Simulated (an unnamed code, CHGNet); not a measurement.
## CsCl-type TiCo, enthalpy of formation

Reference value: -0.428 ± 0.009 eV/atom (measured, 298 K, copied from a table, unchecked, not corrected to a static lattice; as tabulated in Wang et al. (2021), doi:10.1038/s41598-021-94550-5).

**Question.** What do CHGNet-r²SCAN, LDA, PBE, PBEsol, RPBE, PBE-D3(BJ), PBE-D4, PBEsol-D3(BJ), r²SCAN, r²SCAN-D4, r²SCAN+rVV10, HSE06 give, and how far is each from the reference?

**Answer.** 
```tsv
level (code)	value (eV/atom)	difference (eV/atom)
CHGNet-r²SCAN	-0.409	+0.019
LDA (unnamed code)	-0.450	-0.022
PBE (unnamed code)	-0.381	+0.047
PBEsol (unnamed code)	-0.406	+0.022
RPBE (unnamed code)	-0.350	+0.078
PBE-D3(BJ) (unnamed code)	-0.418	+0.010
PBE-D4 (unnamed code)	-0.376	+0.052
PBEsol-D3(BJ) (unnamed code)	-0.440	-0.012
r²SCAN (unnamed code)	-0.271	+0.157
r²SCAN-D4 (unnamed code)	-0.268	+0.160
r²SCAN+rVV10 (unnamed code)	-0.273	+0.155
HSE06 (unnamed code)	-0.097	+0.331
```

Once the reference is moved by up to 0.100 eV/atom (a margin picked here for doubts on the reference and the settings, and for temperature and zero-point motion) and values within 0.010 eV/atom count as equal, the nearest can be PBE-D3(BJ) (+0.010 eV/atom), PBEsol-D3(BJ) (-0.012 eV/atom), CHGNet-r²SCAN (+0.019 eV/atom), PBEsol (+0.022 eV/atom), LDA (-0.022 eV/atom), PBE (+0.047 eV/atom), PBE-D4 (+0.052 eV/atom) or RPBE (+0.078 eV/atom). Farthest off among them: HSE06 (+0.331 eV/atom).

The reference isn't brought to a static lattice, while the calculations are for one, so the differences are not the levels' errors alone.  HSE06: exact exchange on metals is sensitive to the k mesh and can open a false gap. HSE06: the run warned that the count of filled bands differs between k points. Each level is taken at its own relaxed cell. Cutoffs differ between the levels. The unnamed code's density-functional and Hartree–Fock values are scalar-relativistic unless marked +SOC, with PAW data made under PBE.

Machine-learned potentials (CHGNet-r²SCAN) are trained on DFT data: a solid inside that data is no test of them.

Differences are worked out from the printed values.

The unnamed code is an electronic-structure program.
